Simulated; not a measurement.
A relaxed cell of amorphous Ge30S30 (3.43 g/cm³) is scaled in volume and its atoms relax again. Method: PBE, scalar-relativistic without spin-orbit coupling (plane waves to 420 eV, PAW). Sampling: one k-point at (1/4, 1/4, 1/4); Fermi-Dirac width 0.05 eV; no spin polarisation.

It comes from a melt-quench run on a machine-learned potential (CHGNet), relaxed afterwards by DFT. The hot cell started wider than the set density and was brought back towards it in steps. It is the lowest in DFT energy of 4 quenches. It is a model cell: composition and starting density were chosen by hand, and all elements were melted together. No dispersion term was used. Its density started from a set value of 3.43 and ended at 3.43 g/cm³. The quench (nominally 43 K/ps over its main leg) was far faster than any real one, so the model tends to hold more defects than a real film. One small periodic cell is one sample of the glass; other quenches scatter about these values. The volume was held where the preparation left it and the shape relaxed, at a PBE pressure of 0.4 GPa.

Bonds are counted up to Ge-Ge 2.82 Å, Ge-S 2.74 Å, S-S 2.39 Å.

Unscaled, the mean coordination (metal atoms count anions alone where O, N, F or Cl are present) is Ge 3.27, S 2.60.

Problem. The volume is changed by -9 % and, separately, by +3 %. Give density, energy change, pressure and coordination after each scaling.

Solution. 
```tsv
volume change	density (g/cm3)	energy change (meV/atom)	pressure (GPa)	coordination Ge	coordination S
-9 %	3.76	+17	2.2	3.30	2.63
+3 %	3.33	-1	-0.1	3.27	2.60
```
